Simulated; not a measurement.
Start of a relaxation of Co-slab on hBN (a run towards one local minimum of the spacing) (facing Co atop B, held by symmetry; layers strained to one cell; started ferromagnetic):

```xyz
6
Lattice="2.5088 0.0000 0.0000 -1.2544 2.1727 0.0000 0.0000 0.0000 27.0850" Properties=species:S:1:pos:R:3 pbc="T T T"
B      0.0000     1.4485     9.0000
N      1.2544     0.7242     9.0000
Co     0.0000     1.4485    12.1000
Co     1.2544     0.7242    14.0950
Co     0.0000     1.4485    16.0900
Co     1.2544     0.7242    18.0850
```
Starting moments (μB, in the order of the record's atoms B N Co Co Co Co): 0.0 0.0 1.7 1.7 1.7 1.7.

Method: PBE+D3(BJ) (plane waves to 420 eV, PAW). Scalar-relativistic, without spin–orbit coupling. Its k-point mesh 21×21×1, Fermi–Dirac width 0.05 eV. A dipole correction is on.

Held fixed: the whole cell; x and y of atoms 5, 6 are held; free forces relaxed under 0.012 eV/Å.

Q: What does it relax into, and how much energy is released?

A: The energy falls by 0.047 eV, and the end has space group P3m1, which the start had and the run cannot lower; the largest move of an atom within the cell is 0.138 Å (N2).

```xyz
6
Lattice="2.5088 0.0000 0.0000 -1.2544 2.1727 0.0000 0.0000 0.0000 27.0850" Properties=species:S:1:pos:R:3 pbc="T T T"
B      0.0000     1.4485     8.8701
N      1.2544     0.7242     8.8619
Co     0.0000     1.4485    12.2154
Co     1.2544     0.7242    14.1380
Co     0.0000     1.4485    16.1783
Co     1.2544     0.7242    18.1062
```
Starting moments (μB, in the order of the record's atoms B N Co Co Co Co): 0.0 0.0 1.7 1.7 1.7 1.7.
